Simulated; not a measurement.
Start of a relaxation of TiS2 on TiS2 (TiS2 octahedral (1T); facing atoms over hollows or bridges):

```yaml
crystal:
  lattice:
    - [3.37198, 0.00000, 0.00000]
    - [-1.68599, 2.92022, 0.00000]
    - [0.00000, 0.00000, 26.82000]
  atoms:
    - { symbol: S, position: [0.66667, 0.33333, 0.33557] }
    - { symbol: Ti, position: [0.00000, 0.00000, 0.38889] }
    - { symbol: S, position: [0.33333, 0.66667, 0.44221] }
    - { symbol: S, position: [0.66667, 0.33333, 0.55779] }
    - { symbol: Ti, position: [0.00000, 0.00000, 0.61111] }
    - { symbol: S, position: [0.33333, 0.66667, 0.66443] }
```

Method: PBE+D3(BJ) (plane waves to 420 eV, PAW). No spin–orbit coupling; the runs are not spin-polarised. Its k-point mesh 15×15×1, Fermi–Dirac width 0.05 eV. A dipole correction is on.

Held fixed: the whole cell; free forces relaxed under 0.012 eV/Å.

Q: What does it relax into, and how much energy is released?

A: The energy falls by 0.032 eV, and the end has space group P-3m1, which the start had and the run cannot lower; the largest move of an atom within the cell is 0.198 Å (Ti2).

```yaml
crystal:
  lattice:
    - [3.37198, 0.00000, 0.00000]
    - [-1.68599, 2.92022, 0.00000]
    - [0.00000, 0.00000, 26.82000]
  atoms:
    - { symbol: S, position: [0.66667, 0.33333, 0.34289] }
    - { symbol: Ti, position: [0.00000, 0.00000, 0.39629] }
    - { symbol: S, position: [0.33333, 0.66667, 0.44933] }
    - { symbol: S, position: [0.66667, 0.33333, 0.55067] }
    - { symbol: Ti, position: [0.00000, 0.00000, 0.60371] }
    - { symbol: S, position: [0.33333, 0.66667, 0.65711] }
```
